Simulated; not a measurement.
This concerns the formation energy of Al12Si (Fm-3) from the elements. Reaction: Si (diamond) + 12 Al (fcc) → Al12Si (Fm-3). A negative value means that the right-hand side lies lower. The value is per atom of the solid.

Al12Si (Fm-3), 13 atoms in the cell; this is a structure built by hand that this text hasn't matched to a measured one, k-point mesh 8×8×8 on the run's own vectors.
```
CELL_PARAMETERS angstrom
      0.00000     4.94028     4.94028
      4.94028     0.00000     4.94028
      4.94028     4.94028     0.00000
ATOMIC_POSITIONS crystal
  Si 0.00000 0.00000 0.00000
  Al 0.13545 0.61379 0.86455
  Al 0.61379 0.86455 0.13545
  Al 0.86455 0.13545 0.61379
  Al 0.61379 0.13545 0.38621
  Al 0.13545 0.38621 0.61379
  Al 0.38621 0.61379 0.13545
  Al 0.38621 0.86455 0.61379
  Al 0.86455 0.61379 0.38621
  Al 0.61379 0.38621 0.86455
  Al 0.86455 0.38621 0.13545
  Al 0.38621 0.13545 0.86455
  Al 0.13545 0.86455 0.38621
```

Si (diamond, Fd-3m), 2 atoms in the cell, k-point mesh 10×10×10 on the run's own vectors. Conventional cell: a = b = c = 5.421 Å, α = β = γ = 90.00°.

Al (fcc, Fm-3m), 1 atom in the cell, k-point mesh 26×26×26 on the run's own vectors. Conventional cell: a = b = c = 3.983 Å, α = β = γ = 90.00°.

Computed with an electronic-structure code (plane waves, PAW), the program's default PAW set, cutoff 420 eV, 500 eV for r2SCAN. The structures are at rest with PBE+D3(BJ); other levels are single points on them. Neutral cells; Fermi-Dirac smearing of at most 0.10 eV in the solids, energies taken to zero width. The lattices are those relaxed with PBE+D3(BJ), so at other levels the solids can be strained, which adds to the spread. A dispersion term (D3(BJ), or D4 for r2SCAN) was computed beside these levels and is taken off wherever the name lacks it. Static lattices, no vibrational contributions. Cells are local rest points, mostly with their start's symmetry.

Q: Predict the value from PBE.

A: 0.30 eV/atom, for Si (diamond) + 12 Al (fcc) → Al12Si (Fm-3).

Q: List the value at the remaining levels and say how far they part.

A: 
```json
[
 {"Functional": "PBE+D3(BJ)", "value (eV/atom)": "0.34", "less PBE": "0.04"},
 {"Functional": "r2SCAN+D4", "value (eV/atom)": "0.37", "less PBE": "0.07"}
]
```

The levels shown span 0.07 eV/atom, from PBE (0.30) to r2SCAN+D4 (0.37).

The program is an electronic-structure code.
